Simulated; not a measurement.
Start of a relaxation of (CdO)7/(ZnS)7 wurtzite (11-20) superlattice on CdO (CdO and ZnS held in this type, which need not be the stable form):

```
CELL_PARAMETERS angstrom
      6.35655     0.00000     0.00000
      0.00000     5.79656     0.00000
      0.00000     0.00000    26.85533
ATOMIC_POSITIONS crystal
  Cd 0.00000 0.00000 0.00000
  O  0.00000 0.37600 0.00000
  Cd 0.66667 0.50000 0.00000
  O  0.66667 0.87600 0.00000
  Cd 0.50000 0.00000 0.06833
  O  0.50000 0.37600 0.06833
  Cd 0.16667 0.50000 0.06833
  O  0.16667 0.87600 0.06833
  Cd 0.00000 0.00000 0.13666
  O  0.00000 0.37600 0.13666
  Cd 0.66667 0.50000 0.13666
  O  0.66667 0.87600 0.13666
  Cd 0.50000 0.00000 0.20498
  O  0.50000 0.37600 0.20498
  Cd 0.16667 0.50000 0.20498
  O  0.16667 0.87600 0.20498
  Cd 0.00000 0.00000 0.27331
  O  0.00000 0.37600 0.27331
  Cd 0.66667 0.50000 0.27331
  O  0.66667 0.87600 0.27331
  Cd 0.50000 0.00000 0.34164
  O  0.50000 0.37600 0.34164
  Cd 0.16667 0.50000 0.34164
  O  0.16667 0.87600 0.34164
  Cd 0.00000 0.00000 0.40997
  O  0.00000 0.37600 0.40997
  Cd 0.66667 0.50000 0.40997
  O  0.66667 0.87600 0.40997
  Zn 0.50000 0.00000 0.48140
  S  0.50000 0.37600 0.48140
  Zn 0.16667 0.50000 0.48140
  S  0.16667 0.87600 0.48140
  Zn 0.00000 0.00000 0.55593
  S  0.00000 0.37600 0.55593
  Zn 0.66667 0.50000 0.55593
  S  0.66667 0.87600 0.55593
  Zn 0.50000 0.00000 0.63046
  S  0.50000 0.37600 0.63046
  Zn 0.16667 0.50000 0.63046
  S  0.16667 0.87600 0.63046
  Zn 0.00000 0.00000 0.70498
  S  0.00000 0.37600 0.70498
  Zn 0.66667 0.50000 0.70498
  S  0.66667 0.87600 0.70498
  Zn 0.50000 0.00000 0.77951
  S  0.50000 0.37600 0.77951
  Zn 0.16667 0.50000 0.77951
  S  0.16667 0.87600 0.77951
  Zn 0.00000 0.00000 0.85404
  S  0.00000 0.37600 0.85404
  Zn 0.66667 0.50000 0.85404
  S  0.66667 0.87600 0.85404
  Zn 0.50000 0.00000 0.92857
  S  0.50000 0.37600 0.92857
  Zn 0.16667 0.50000 0.92857
  S  0.16667 0.87600 0.92857
```

Computed with PBE (plane waves to 420 eV, PAW). Spin–orbit coupling is left out. Its k-point mesh 5×5×1, Fermi–Dirac width 0.01 eV.

Held fixed: cell quantities a, b, angles; free forces relaxed under 0.02 eV/Å.

Q: What does it relax into, and how much energy is released?

A: The energy falls by 2.912 eV, and the end has space group Pmc2_1, which the start had and the run cannot lower.

```
CELL_PARAMETERS angstrom
      6.35655     0.00000     0.00000
      0.00000     5.79656     0.00000
      0.00000     0.00000    27.06509
ATOMIC_POSITIONS crystal
  Cd 0.98369 0.01613 0.00387
  O  0.01567 0.39763 0.99949
  Cd 0.68298 0.51613 0.00387
  O  0.65100 0.89763 0.99949
  Cd 0.49100 0.01771 0.06858
  O  0.50830 0.40256 0.07011
  Cd 0.17567 0.51771 0.06858
  O  0.15837 0.90256 0.07011
  Cd 0.99508 0.01980 0.13790
  O  0.00522 0.40580 0.13639
  Cd 0.67158 0.51980 0.13790
  O  0.66144 0.90580 0.13639
  Cd 0.49762 0.01823 0.20498
  O  0.50247 0.40419 0.20498
  Cd 0.16905 0.51823 0.20498
  O  0.16420 0.90419 0.20498
  Cd 0.99508 0.01980 0.27207
  O  0.00522 0.40580 0.27358
  Cd 0.67158 0.51980 0.27207
  O  0.66144 0.90580 0.27358
  Cd 0.49100 0.01771 0.34139
  O  0.50830 0.40256 0.33986
  Cd 0.17567 0.51771 0.34139
  O  0.15837 0.90256 0.33986
  Cd 0.98369 0.01613 0.40610
  O  0.01567 0.39763 0.41048
  Cd 0.68298 0.51613 0.40610
  O  0.65100 0.89763 0.41048
  Zn 0.51604 0.96668 0.47455
  S  0.50373 0.36291 0.48135
  Zn 0.15062 0.46668 0.47455
  S  0.16294 0.86291 0.48135
  Zn 0.00161 0.96948 0.55524
  S  0.01414 0.36459 0.55309
  Zn 0.66505 0.46948 0.55524
  S  0.65253 0.86459 0.55309
  Zn 0.49941 0.96782 0.62865
  S  0.51659 0.36282 0.63020
  Zn 0.16726 0.46782 0.62865
  S  0.15008 0.86282 0.63020
  Zn 0.99617 0.96968 0.70498
  S  0.01909 0.36407 0.70498
  Zn 0.67049 0.46968 0.70498
  S  0.64758 0.86407 0.70498
  Zn 0.49941 0.96782 0.78132
  S  0.51659 0.36282 0.77977
  Zn 0.16726 0.46782 0.78132
  S  0.15008 0.86282 0.77977
  Zn 0.00161 0.96948 0.85473
  S  0.01414 0.36459 0.85687
  Zn 0.66505 0.46948 0.85473
  S  0.65253 0.86459 0.85687
  Zn 0.51604 0.96668 0.93542
  S  0.50373 0.36291 0.92862
  Zn 0.15062 0.46668 0.93542
  S  0.16294 0.86291 0.92862
```
